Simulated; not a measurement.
ZnTe (F-43m), r2SCAN with spin-orbit coupling, rigid bands: Condition of this run: hydrostatic pressure -2 GPa (the target of the relaxation). band gap 1.30 eV, N_c = 8.27e17 cm⁻³ and N_v = 1.80e19 cm⁻³ at 300 K, conductivity masses of 0.108 mₑ (electrons) and 0.516 mₑ (holes). Take k_BT = 0.02585 eV.

**Question.** What thermal injection velocity √(2k_BT/πm) limits a ballistic channel?

**Answer.** 1.64e7 cm/s for electrons and 7.49e6 cm/s for holes, a ratio of √(m_h/m_e) = 2.19, for dilute carriers.

**Question.** What built-in voltage has an abrupt junction with N_A = 1e16 and N_D = 1e17 cm⁻³, all dopants ionised?

**Answer.** V_bi = E_g/e − (k_BT/e) ln(N_c N_v/(N_A N_D)) = 1.30 − 0.02585 × 9.61 = 1.05 V. It follows the computed gap one for one.

**Question.** A film of it is 8 nm thick. Estimate the confinement energies in an infinite well.

**Answer.** ħ²π²/(2m t²) = 0.376 eV·nm²/(m/mₑ × t²) gives 54.4 meV for electrons and 11.4 meV for holes, so the gap would widen to about 1.37 eV. Finite barriers and nonparabolic bands lower this, and with several valleys or bands the heaviest mass along the normal sets the lowest level, not this average.

Rigid, parabolic bands with the computed gap; masses take one relaxation time for all states.
